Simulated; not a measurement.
The reference is BeSe in the zinc blende structure (space group F-43m, No. 216; a = 5.178 Å).

Structures relaxed with Kohn–Sham DFT with the PBE functional, run with PAW and 420 eV plane waves, scalar-relativistic without spin-orbit coupling.

Base:

Simulated powder pattern, Cu Kα1, λ = 1.54056 Å (kinematic, ideal powder, no thermal factors, no anomalous dispersion; the 14 strongest lines at most, above 2 %, up to 2θ = 90°):

```csv
2θ (°),I/Imax (%),hkl
29.87,100,(111)
34.62,42,(200)
49.77,40,(220)
59.13,42,(311)
62.04,10,(222)
73.04,6.4,(400)
80.85,17,(331)
83.42,13,(420)
```

After one change:

Simulated powder pattern, Cu Kα1, λ = 1.54056 Å (kinematic, ideal powder, no thermal factors, no anomalous dispersion; the 14 strongest lines at most, above 2 %, up to 2θ = 90°):

| 2θ (°) | I/Imax (%) |
|---|---|
| 30.02 | 100 |
| 34.80 | 42 |
| 50.04 | 40 |
| 59.46 | 42 |
| 62.39 | 10 |
| 73.47 | 6.4 |
| 81.35 | 17 |
| 83.93 | 13 |

**Question.** Which change produced these results?
A. isotropic strain −2.50 %
B. isotropic strain −2.00 %
C. isotropic strain −0.50 %
D. isotropic strain +2.50 %

**Answer.** C, isotropic strain −0.50 %. Its volume per atom is 17.09 Å³ against 17.35 Å³, and its space group is F-43m (No. 216).

Stability against distortions was not tested.
